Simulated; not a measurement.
**Point defects in Sr**

Take a 12-atom supercell of Sr in the fcc (Cu type) structure (space group Fm-3m, No. 225; a = 6.0999 Å) at its relaxed geometry as the base.

One neutral defect a cell, atoms relaxed at fixed cell.

Method: r2SCAN, PAW, 500 eV (no SOC).

```json
[
 {"variant": "perfect supercell", "largest displacement of a host atom from its site in the perfect cell": "–", "pressure": "0.0 GPa"},
 {"variant": "Sr interstitial (started 3.05 Å from the nearest host atom), symmetric start", "largest displacement of a host atom from its site in the perfect cell": "0.40 Å", "pressure": "1.3 GPa"},
 {"variant": "Sr vacancy", "largest displacement of a host atom from its site in the perfect cell": "0.04 Å", "pressure": "-0.2 GPa"},
 {"variant": "Li interstitial (started 2.64 Å from the nearest host atom), symmetric start", "largest displacement of a host atom from its site in the perfect cell": "0.86 Å", "pressure": "0.6 GPa"},
 {"variant": "Mg on a Sr site, symmetric start", "largest displacement of a host atom from its site in the perfect cell": "0.13 Å", "pressure": "-0.7 GPa"},
 {"variant": "Li interstitial (started 3.05 Å from the nearest host atom), symmetric start", "largest displacement of a host atom from its site in the perfect cell": "0.16 Å", "pressure": "0.7 GPa"}
]
```

The cell is small, so the values are those of an ordered compound at a high defect concentration; dilute-limit values will differ. Defects with a symmetric start kept the site's symmetry and may sit on a saddle; the others started slightly shaken.
